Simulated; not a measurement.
Step 2 of the relaxation of Ti vacancy + C vacancy in rock-salt TiC, charge 0: positions (Å) and forces (eV/Å). Computed with PBE, PAW (plane waves to 420 eV). 4×4×4 shifted k-points, no spin polarisation. The relaxation began from host sites. No random moves were made, so the site's symmetry is held.

```
62
Lattice="8.6661 0.0000 0.0000 0.0000 8.6661 0.0000 0.0000 0.0000 8.6661" Properties=species:S:1:pos:R:3:forces:R:3 pbc="T T T"
Ti     0.0000     2.2553     2.1447    0.0000    0.0112   -0.1187
Ti     2.2553     0.0000     2.1447    0.0112    0.0000   -0.1187
Ti     2.1500     2.1500    -0.0003   -0.0954   -0.0954    0.0862
C      0.0000     2.2039     0.0145    0.0000    0.1800    0.2028
C      2.2039     0.0000     0.0145    0.1800    0.0000    0.2028
C      2.1560     2.1560     2.1580   -0.1416   -0.1416   -0.0378
Ti     0.0000     0.0000     4.4606    0.0000    0.0000   -0.1997
Ti     0.0000     2.1487     6.5175    0.0000    0.1296    0.2522
Ti     2.1487     0.0000     6.5175    0.1296    0.0000    0.2522
Ti     2.1626     2.1626     4.3261   -0.1196   -0.1196   -0.0472
C      0.0000     0.0000     6.5041    0.0000    0.0000   -1.0182
C      0.0000     2.1603     4.3241    0.0000   -0.1133   -0.0834
C      2.1603     0.0000     4.3241   -0.1133    0.0000   -0.0834
C      2.1636     2.1636     6.5009   -0.0670   -0.0670    0.1090
Ti     0.0000     4.3330    -0.0068    0.0000    0.0000   -0.4414
Ti     0.0000     6.4108     2.1447    0.0000   -0.0112   -0.1187
Ti     2.1703     4.3330     2.1650    0.3505    0.0000   -0.0399
Ti     2.1500     6.5161    -0.0003   -0.0954    0.0954    0.0862
C      0.0000     4.3330     2.1651    0.0000    0.0000    0.0802
C      0.0000     6.4622     0.0145    0.0000   -0.1800    0.2028
C      2.1660     4.3330    -0.0019    0.0706    0.0000   -0.0096
C      2.1560     6.5100     2.1580   -0.1416    0.1416   -0.0378
Ti     0.0000     4.3330     4.3313    0.0000    0.0000    0.3242
Ti     0.0000     6.5173     6.5175    0.0000   -0.1296    0.2522
Ti     2.1657     4.3330     6.4953   -0.0806    0.0000    0.0199
Ti     2.1626     6.5035     4.3261   -0.1196    0.1196   -0.0472
C      0.0000     4.3330     6.4966    0.0000    0.0000   -0.0187
C      0.0000     6.5057     4.3241    0.0000    0.1133   -0.0834
C      2.1663     4.3330     4.3296   -0.0084    0.0000   -0.0027
C      2.1636     6.5025     6.5009   -0.0670    0.0670    0.1090
Ti     4.3330     0.0000    -0.0068    0.0000    0.0000   -0.4414
Ti     4.3330     2.1703     2.1650    0.0000    0.3505   -0.0399
Ti     6.4108     0.0000     2.1447   -0.0112    0.0000   -0.1187
Ti     6.5161     2.1500    -0.0003    0.0954   -0.0954    0.0862
C      4.3330     0.0000     2.1651    0.0000    0.0000    0.0802
C      4.3330     2.1660    -0.0019    0.0000    0.0706   -0.0096
C      6.4622     0.0000     0.0145   -0.1800    0.0000    0.2028
C      6.5100     2.1560     2.1580    0.1416   -0.1416   -0.0378
Ti     4.3330     0.0000     4.3313    0.0000    0.0000    0.3242
Ti     4.3330     2.1657     6.4953    0.0000   -0.0806    0.0199
Ti     6.5173     0.0000     6.5175   -0.1296    0.0000    0.2522
Ti     6.5035     2.1626     4.3261    0.1196   -0.1196   -0.0472
C      4.3330     0.0000     6.4966    0.0000    0.0000   -0.0187
C      4.3330     2.1663     4.3296    0.0000   -0.0084   -0.0027
C      6.5057     0.0000     4.3241    0.1133    0.0000   -0.0834
C      6.5025     2.1636     6.5009    0.0670   -0.0670    0.1090
Ti     4.3330     4.3330    -0.0018    0.0000    0.0000    0.0053
Ti     4.3330     6.4958     2.1650    0.0000   -0.3505   -0.0399
Ti     6.4958     4.3330     2.1650   -0.3505    0.0000   -0.0399
Ti     6.5161     6.5161    -0.0003    0.0954    0.0954    0.0862
C      4.3330     4.3330     2.1639    0.0000    0.0000    0.0028
C      4.3330     6.5000    -0.0019    0.0000   -0.0706   -0.0096
C      6.5000     4.3330    -0.0019   -0.0706    0.0000   -0.0096
C      6.5100     6.5100     2.1580    0.1416    0.1416   -0.0378
Ti     4.3330     4.3330     4.3288    0.0000    0.0000   -0.0203
Ti     4.3330     6.5004     6.4953    0.0000    0.0806    0.0199
Ti     6.5004     4.3330     6.4953    0.0806    0.0000    0.0199
Ti     6.5035     6.5035     4.3261    0.1196    0.1196   -0.0472
C      4.3330     4.3330     6.4972    0.0000    0.0000    0.0198
C      4.3330     6.4997     4.3296    0.0000    0.0084   -0.0027
C      6.4997     4.3330     4.3296    0.0084    0.0000   -0.0027
C      6.5025     6.5025     6.5009    0.0670    0.0670    0.1090
```

The cell's energy here lies 0.12 eV above the relaxed end, reached after 6 steps.
